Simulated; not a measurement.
Consider MoSe₂ in the 2H-MoS2 type structure (space group P6_3/mmc, No. 194; a = 3.277 Å, c = 12.731 Å; layered, stacked along the Cartesian z axis).

Method: PBE-D3(BJ), without spin-orbit coupling, earlier PAW set.

Base values:

* **Volume per atom**: 19.73 Å³
* **Band gap**: 0.74 eV

It is then changed as follows: the layers are restacked (one layer a cell, next layer not shifted, start P-6m2; a/√3 is a third of the long diagonal of a hexagonal layer's cell, and shifts in brackets are in units of the in-plane vectors) and relaxed.

Starting cell:

```
CELL_PARAMETERS angstrom
     -1.63850    -2.83796     0.00000
     -1.63850     2.83796     0.00000
      0.00000     0.00000    -6.36551
ATOMIC_POSITIONS crystal
  Se 0.66667 0.33333 0.00000
  Mo 0.33333 0.66667 0.73704
  Se 0.66667 0.33333 0.47407
```

Problem. Predict the new energy relative to the base.

Solution. The energy goes up by 37 meV/atom.

Problem. What happens to the volume per atom?

Solution. The volume per atom rises by 1.94 Å³, from 19.73 Å³ to 21.67 Å³.

Problem. Predict the new band gap.

Solution. The band gap grows by 0.41 eV, from 0.74 eV to 1.15 eV.

No phonon test of stability was made.
